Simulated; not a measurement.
A 109-atom cell of N interstitial in fcc Al, charge 0, off equilibrium (a step of a relaxation). All values below come from PBE, PAW (plane waves to 420 eV). 4×4×4 shifted k-points, no spin polarisation. The relaxation began from host sites. No random moves were made, so the site's symmetry is held. Other starts of this defect can end lower.

```
109
Lattice="12.126 0.000 0.000 0.000 12.126 0.000 0.000 0.000 12.126" Properties=species:S:1:pos:R:3 pbc="T T T"
Al    -0.008    -0.008    -0.043
Al    -0.029     2.050     1.992
Al     2.050    -0.029     1.992
Al     2.029     2.029    -0.043
Al    -0.029    -0.029     4.071
Al    -0.008     2.029     6.106
Al     2.029    -0.008     6.106
Al     2.050     2.050     4.071
Al    -0.005    -0.005     8.097
Al    -0.005     2.026    10.092
Al     2.026    -0.005    10.092
Al     2.026     2.026     8.097
Al    -0.004     4.047    -0.005
Al    -0.005     6.076     2.016
Al     2.029     4.085     2.013
Al     2.020     6.064    -0.003
Al    -0.008     4.085     4.050
Al     0.001     6.064     6.066
Al     2.025     4.047     6.068
Al     2.026     6.076     4.047
Al     0.001     4.045     8.085
Al    -0.001     6.063    10.104
Al     2.020     4.045    10.104
Al     2.022     6.063     8.084
Al     0.001     8.083    -0.003
Al    -0.008    10.062     2.013
Al     2.026     8.071     2.016
Al     2.025    10.100    -0.005
Al    -0.005     8.071     4.047
Al    -0.004    10.100     6.068
Al     2.020     8.083     6.066
Al     2.029    10.062     4.050
Al    -0.001     8.084     8.084
Al     0.001    10.102    10.104
Al     2.022     8.084    10.104
Al     2.020    10.102     8.085
Al     4.047    -0.004    -0.005
Al     4.085     2.029     2.013
Al     6.076    -0.005     2.016
Al     6.064     2.020    -0.003
Al     4.085    -0.008     4.050
Al     4.047     2.025     6.068
Al     6.064     0.001     6.066
Al     6.076     2.026     4.047
Al     4.045     0.001     8.085
Al     4.045     2.020    10.104
Al     6.063    -0.001    10.104
Al     6.063     2.022     8.084
Al     4.045     4.045    -0.004
Al     4.045     6.064     2.022
Al     6.064     4.045     2.022
Al     6.062     6.062     0.004
Al     4.047     4.047     4.046
Al     4.046     6.064     6.067
Al     6.064     4.046     6.067
Al     6.063     6.063     4.043
Al     4.046     4.046     8.085
Al     4.038     6.062    10.106
Al     6.062     4.038    10.106
Al     6.062     6.062     8.083
Al     4.046     8.082    -0.004
Al     4.047    10.100     2.017
Al     6.063     8.084     2.020
Al     6.064    10.101    -0.004
Al     4.045     8.083     4.040
Al     4.045    10.101     6.066
Al     6.062     8.085     6.059
Al     6.064    10.102     4.040
Al     4.038     8.085     8.083
Al     4.046    10.101    10.103
Al     6.062     8.085    10.106
Al     6.062    10.108     8.083
Al     8.083     0.001    -0.003
Al     8.071     2.026     2.016
Al    10.062    -0.008     2.013
Al    10.100     2.025    -0.005
Al     8.071    -0.005     4.047
Al     8.083     2.020     6.066
Al    10.100    -0.004     6.068
Al    10.062     2.029     4.050
Al     8.084    -0.001     8.084
Al     8.084     2.022    10.104
Al    10.102     0.001    10.104
Al    10.102     2.020     8.085
Al     8.082     4.046    -0.004
Al     8.084     6.063     2.020
Al    10.100     4.047     2.017
Al    10.101     6.064    -0.004
Al     8.083     4.045     4.040
Al     8.085     6.062     6.059
Al    10.101     4.045     6.066
Al    10.102     6.064     4.040
Al     8.085     4.038     8.083
Al     8.085     6.062    10.106
Al    10.101     4.046    10.103
Al    10.108     6.062     8.083
Al     8.085     8.085     0.004
Al     8.083    10.102     2.022
Al    10.102     8.083     2.022
Al    10.101    10.101    -0.004
Al     8.084     8.084     4.043
Al     8.082    10.101     6.067
Al    10.101     8.082     6.067
Al    10.100    10.100     4.046
Al     8.085     8.085     8.083
Al     8.085    10.108    10.106
Al    10.108     8.085    10.106
Al    10.101    10.101     8.085
N      1.010     1.010     3.031
```

Which atoms (counted from 1) feel the largest forces, and how much energy is released by the end of this relaxation?


```json
[
 {"atom": "Al2", "Fx": "-0.90", "Fy": "0.90", "Fz": "-0.90", "size (eV/Å)": "1.55"},
 {"atom": "Al3", "Fx": "0.90", "Fy": "-0.90", "Fz": "-0.90", "size (eV/Å)": "1.55"},
 {"atom": "Al8", "Fx": "0.90", "Fy": "0.90", "Fz": "0.90", "size (eV/Å)": "1.55"},
 {"atom": "Al5", "Fx": "-0.90", "Fy": "-0.90", "Fz": "0.90", "size (eV/Å)": "1.55"}
]
```
Relaxation lowers the energy by 0.22 eV.
